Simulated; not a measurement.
## PbTe: energy against volume

PbTe (rock salt, Fm-3m, 34.874 Å³/atom and stress up to 0.01 GPa in the relaxed cell, cube axes along x, y and z) under an equal strain ε along all three axes. r2SCAN in a plane-wave DFT program (PAW, default set), 500 eV, 9×9×9 Γ-centred mesh, Fermi-Dirac smearing 0.05 eV; ions are relaxed, or left where forces stay under 0.02 eV/Å, within the symmetry of each cell.

Here V stands for volume and E for E less E0.

| volume (Å³/atom) | E less E0 (meV/atom) | pressure (GPa) |
|---|---|---|
| 31.829 | ? | ? |
| 32.824 | 17.76 | 2.93 |
| 33.329 | 9.82 | 2.12 |
| 33.839 | 4.30 | 1.36 |
| 34.354 | 1.06 | 0.66 |
| 34.874 | 0.00 | 0.00 |
| 35.400 | 1.00 | -0.61 |
| 35.931 | 3.96 | -1.17 |
| 36.467 | 8.78 | -1.70 |
| 37.009 | 15.36 | -2.19 |

Fit E of the 9 rows that show it with the third-order Birch-Murnaghan form, a cubic in V^(-2/3). With u = V^(-2/3) - 0.0937, the rows have u = 0.0038451, 0.0028573, 0.0018847, 0.0009270, -0.0000160, -0.0009463, -0.0018624, -0.0027645, -0.0036546. Least squares gives E = 0.001 + 52.5·u + 1175728·u² + 3078091·u³. Residuals (row less fit): -0.001, -0.002, 0.003, -0.002, 0.000, -0.002, -0.001, 0.004, -0.002; standard error 0.003 (degrees of freedom: 5). Its minimum lies at u = -0.0000223, so V0 = (0.0936777)^(-3/2) = 34.88. There d²E/du² = 2351000 and d³E/du³ = 1.847e7, so B0 = (4/9) × 34.88^(-7/3) × 2351000 × 0.160218 = 42.1 GPa (the last factor turns the table's units into GPa).

Q: What does the fit predict for E at V = 31.829, and how far is the calculated value from it?

A: u = 0.0058676, so E = 0.001 + 52.5 × 0.0058676 + 1175728 × 0.0058676² + 3078091 × 0.0058676³ = 41.410 meV/atom. The calculation gives 41.36 meV/atom, 0.050 meV/atom below the prediction (0.1 % of the range of E in the table). The row lies outside the fitted rows, so this is an extrapolation. The scatter of the fitted rows lies at the last printed digit.

Spin-orbit coupling is left out, which can shift these values for the heavy elements here. Other structures, which can take over under pressure, weren't tried. The same form fitted to the pressure column gives B0' = 4.5. Rows are the converged runs of the series near zero and its far end; series whose fitted rows scatter by over a few per cent of the range, as at a crossing or softening among them, aren't shown in this form.
